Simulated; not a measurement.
Ti₅Te₄ (I4/m, No. 87), relaxed (plane waves) with several density functionals, some with dispersion (the D3(BJ) correction, or rVV10's nonlocal correlation). Each gives its own volume and its own bulk modulus:

```csv
level,V0 (Å³/atom),bulk modulus B0 (GPa),ln V0,ln B0
PBEsol-D3(BJ),19.503,91.86,2.9706,4.5203
PBEsol,20.657,77.67,3.0281,4.3525
rVV10,22.115,64.05,3.0963,4.1597
```

Task: Fit a straight line to ln B0 against ln V0. What does it predict for LDA, whose volume is 20.116 Å³/atom?

Result: With x = ln V0 and y = ln B0: means 3.03167 and 4.34417; Σ(Δx Δy) = -0.02271, Σ(Δx²) = 0.007919, so the slope is -2.87. At x = 3.0015 the line gives y = 4.34417 + (-2.87) × (3.0015 − 3.03167) = 4.4308, or 84.00 GPa. The run with LDA gives 82.92 GPa, -1.3 % from the line. The rows used scatter about it by up to 0.2 %, while the largest value lies 43 % above the smallest.

The program's density-functional and Hartree–Fock values are scalar-relativistic unless marked +SOC, with PAW data made under PBE.

The program is a quantum-chemistry and plane-wave code.
